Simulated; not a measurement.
```yaml
crystal:
  lattice:
    - [1.52836, -4.74823, -4.73515]
    - [4.77815, 1.60442, 4.77783]
    - [-4.74304, -4.76341, 1.54088]
  atoms:
    - { symbol: Mo, position: [0.86924, 0.24758, 0.87328] }
    - { symbol: Mo, position: [0.94111, 0.12507, 0.43896] }
    - { symbol: Mo, position: [0.43926, 0.12374, 0.94029] }
    - { symbol: Mo, position: [0.49868, 0.00533, 0.50031] }
    - { symbol: Mo, position: [0.75091, 0.49540, 0.74938] }
    - { symbol: Mo, position: [0.81296, 0.37572, 0.31125] }
    - { symbol: Ti, position: [0.31090, 0.37341, 0.81064] }
    - { symbol: Mo, position: [0.37615, 0.25064, 0.37385] }
    - { symbol: Mo, position: [0.62428, 0.74801, 0.62586] }
    - { symbol: Mo, position: [0.68713, 0.62828, 0.18512] }
    - { symbol: Ti, position: [0.99555, 0.00019, 0.99412] }
    - { symbol: Mo, position: [0.18634, 0.62882, 0.68807] }
    - { symbol: Ti, position: [0.25462, 0.50366, 0.26135] }
    - { symbol: Mo, position: [0.56488, 0.87507, 0.06428] }
    - { symbol: Mo, position: [0.06209, 0.87056, 0.56029] }
    - { symbol: Ti, position: [0.12590, 0.74852, 0.12296] }
```

These are PBE (plane waves to 420 eV, PAW) values and carry that method's errors. Scalar-relativistic, without spin–orbit coupling; the runs are not spin-polarised. Its k-point mesh 5×6×5, Fermi–Dirac width 0.05 eV.

Question: Give the composition and order of this alloy cell, and its volume and bond lengths.

Answer: A 16-atom cell of (Mo,Ti) started in the body-centred cubic structure, site fractions Mo 0.750, Ti 0.250, short-range order 0.00 among the nearest mixed sites of the first mixed sublattice (0 is random, a negative value favours unlike neighbours), space group P1 at the end.
* **volume per atom**: 15.80 Å³
* **Mo–Mo bonds (within 1.22 times the sum of covalent radii)**: 2.916 Å on average, from 2.678 to 3.197 (62)
* **Mo–Ti bonds (within 1.22 times the sum of covalent radii)**: 2.926 Å on average, from 2.666 to 3.268 (44)
* **Ti–Ti bonds (within 1.22 times the sum of covalent radii)**: 2.916 Å on average, from 2.785 to 3.150 (6)
* **structure after relaxation**: still a slightly distorted body-centred cubic arrangement; the bond lengths above take in both the first and the second shell of neighbours, so their averages lie above the nearest-neighbour distance
